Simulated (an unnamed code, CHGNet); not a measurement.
Lattice constant a of antifluorite Na2Te at several levels of theory

No measured value is used here.

Question: Put these levels in order of the lattice constant a that they give for antifluorite Na2Te, smallest first: CHGNet 0.3.0 (CHGNet), PBE (unnamed code), r²SCAN-D4 (unnamed code).

Answer: r²SCAN-D4 (7.256 Å), PBE (7.332 Å), CHGNet 0.3.0 (7.355 Å)

Cutoffs and k meshes differ between the levels. The unnamed code's density-functional and Hartree–Fock values are scalar-relativistic unless marked +SOC, with PAW data made under PBE.

Machine-learned potentials (CHGNet 0.3.0) are trained on DFT data, which may include these solids.
